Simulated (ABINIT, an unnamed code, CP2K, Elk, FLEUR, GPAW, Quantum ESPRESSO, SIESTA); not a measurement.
# One structure in several programs: Sr₃SbN (Pm-3m, 5 atoms in the cell)

Self-consistent single point.

```yaml
crystal:
  lattice:
    - [5.19497, 0.00000, 0.00000]
    - [0.00000, 5.19497, 0.00000]
    - [0.00000, 0.00000, 5.19497]
  atoms:
    - { symbol: Sr, position: [0.00000, 0.50000, 0.50000] }
    - { symbol: Sr, position: [0.50000, 0.00000, 0.50000] }
    - { symbol: Sr, position: [0.50000, 0.50000, 0.00000] }
    - { symbol: Sb, position: [0.00000, 0.00000, 0.00000] }
    - { symbol: N, position: [0.50000, 0.50000, 0.50000] }
```

All programs got the same cell, k-point mesh and kind of occupations (in the unnamed code's words: kpoints.mp_grid.grid = 5 5 5; scf.occupations.method = fermi_dirac; scf.occupations.width = 0.02 eV); potentials, basis and cutoffs are each program's usual ones.

| code | model | pressure (GPa) | gap on the mesh (eV) | k-points | cutoff |
|---|---|---|---|---|---|
| ABINIT | PBEsol, norm-conserving pseudopotentials (PseudoDojo nc-sr-04 PBEsol standard) | -1.73 | 0.254 | 10 | 42 Ha |
| Elk | PBEsol, all-electron FP-LAPW, Elk's shipped species files, LAPW+lo basis | – | 0.233 | 10 | rgkmax 7.5 |
| SIESTA | GGA PBEsol, numerical atomic orbitals DZP, PseudoDojo PBEsol standard norm-conserving potentials (rewritten from UPF to PSML) | 2.45 | 0.664 | 63 | grid 350 Ry |
| unnamed code | PBEsol, PAW files made with PBE | -1.75 | 0.252 | 10 | default |
| FLEUR | PBEsol, all-electron FLAPW (FLEUR), scalar-relativistic valence | – | 0.263 | 10 | Kmax 3.8 1/bohr |
| Quantum ESPRESSO | PBEsol, GBRV 1.5 ultrasoft (PBESOL) pseudopotentials | -1.73 | 0.259 | 10 | 40 Ry |
| CP2K | PBEsol, GPW, DZVP-MOLOPT-SR-GTH basis, GTH-PBE potentials (GTH_POTENTIALS) | -0.60 | 0.242 | 63 | grid 500 Ry |
| GPAW | PBEsol, GPAW PAW datasets PBEsol (made by gpaw-setup) | – | 0.276 | 10 | 900 eV |

A dash marks a value that a program does not give, or that is left out as unsure.

Gaps are read on the mesh.

The spread over the programs that give each value: pressure within 4.20 GPa; gap on the mesh within 0.431 eV.

The starting cell comes from a database of computed structures (which also holds hypothetical and non-ambient phases and stackings), without a prior relaxation at this level. On the unnamed code's run: Spin-orbit coupling is off.

Q: Why do the programs differ, and what cannot be compared?

A: Differences of this kind can come from the potentials, where these differ, and from what each basis and cutoff leave unconverged. The valence holds different numbers of electrons (ABINIT 50, SIESTA 50, the unnamed code 50, FLEUR 50, Quantum ESPRESSO 50, CP2K 40, GPAW 50). The zero of total energies and Fermi levels follows the potentials and each program's conventions, so they are not compared here. SIESTA and CP2K use small atom-centred bases, whose incompleteness enters pressures, forces and empty levels differently from a plane-wave cutoff. Elk and FLEUR treat all electrons, but the usual bases taken here (sphere radii, linearisation, local orbitals, empty states) were not tested for convergence, so the values are no reference for the others. The unnamed code's pressure is given at a fixed set of plane waves, as the other plane-wave codes print theirs; with its correction for the finite basis it is -1.70 GPa. The pressure of GPAW is left out: its cutoff lies under the one at which its stress was checked. The programs reduce the same mesh by symmetry to different extents, which changes the work and not the result. In the pressure, SIESTA (by 4.18) and CP2K (by 1.14) lie more than 1 GPa from the median of the plane-wave programs. In the gap, SIESTA (by 0.407) lies more than 0.12 eV from the median of the plane-wave programs.

Keys are those of the unnamed code.
